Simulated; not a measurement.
AlAs (F-43m), r2SCAN with spin-orbit coupling, rigid bands: N_c = 1.69e19 cm⁻³ at 300 K and an electron conductivity mass of 0.331 mₑ.

Question: For 1e16 electrons per cm³ at 300 K, place the Fermi level, estimate the Seebeck coefficient of a parabolic band with constant τ, and give mobility and conductivity for τ = 5 fs.

Answer: The level lies k_BT ln(N_c/n) = 0.192 eV below the conduction-band minimum. S ≈ −(k_B/e)[ln(N_c/n) + 5/2] = -856 μV/K, against -854 μV/K from the full bands (mean over directions). μ = eτ/m = 26.6 cm²/(V·s) and σ = neμ = 0.0426 S/cm. τ is assumed, not computed.

Band transport and this doping are assumed; polarons and phonon drag are left out.
